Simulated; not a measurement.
## Ni3Si under a change: Ni on a Si site (antisite), symmetric start

Take a 16-atom supercell of Ni$_{3}$Si in the Cu3Au type structure (space group Pm-3m, No. 221; a = 3.5065 Å; non-magnetic) at its relaxed geometry as the base.

It is then changed as follows: a neutral Ni on a Si site (antisite), symmetric start, atoms relaxed at fixed cell.

Calculations: PBE/PAW, no spin-orbit coupling, earlier PAW set. Γ-centred 7×7×7 mesh, Fermi–Dirac width 0.05 eV.

| quantity | base | changed | shift |
|---|---|---|---|
| pressure | 0.0 GPa | 0.8 GPa | +0.8 GPa |
| largest displacement of a host atom from its site in the perfect cell | – | 0.01 Å | – |
| mean distance from the defect site to its nearest host atoms | 248 pm | 249 pm | +1 pm |

Final structure:

```yaml
crystal:
  lattice:
    - [3.50649, -3.50649, -3.50649]
    - [-3.50649, 3.50649, -3.50649]
    - [3.50649, 3.50649, 3.50649]
  atoms:
    - { symbol: Ni, position: [0.50000, 0.50000, 0.00000] }
    - { symbol: Si, position: [0.00000, 0.00000, 0.00000] }
    - { symbol: Si, position: [0.00000, 0.50000, 0.50000] }
    - { symbol: Si, position: [0.50000, 0.00000, 0.50000] }
    - { symbol: Ni, position: [0.24883, 0.50000, 0.25117] }
    - { symbol: Ni, position: [0.75117, 0.00234, 0.25117] }
    - { symbol: Ni, position: [0.75117, 0.50000, 0.74883] }
    - { symbol: Ni, position: [0.24883, 0.99766, 0.74883] }
    - { symbol: Ni, position: [0.50000, 0.24883, 0.25117] }
    - { symbol: Ni, position: [0.00234, 0.75117, 0.25117] }
    - { symbol: Ni, position: [0.99766, 0.24883, 0.74883] }
    - { symbol: Ni, position: [0.50000, 0.75117, 0.74883] }
    - { symbol: Ni, position: [0.75117, 0.75117, 0.50234] }
    - { symbol: Ni, position: [0.24883, 0.24883, 0.49766] }
    - { symbol: Ni, position: [0.24883, 0.75117, 0.00000] }
    - { symbol: Ni, position: [0.75117, 0.24883, 0.00000] }
```

Cost of the whole job for the changed cell (relaxation, final SCF and bands): around 3 core-minutes (rough).

Other magnetic orders, which the real material may have, were not ruled out. In so small a cell the defect repeats every few ångströms: this is an ordered compound, not a dilute defect. The defect started on the symmetric site and kept its symmetry, so it may sit on a saddle. Starting moments died away, wholly or in part, for the base; another magnetic solution may exist. Spin-polarised in the final run: Ni on a Si site (antisite); the other runs are not. The defect cell is spin-polarised and ends with 3.0 μB.
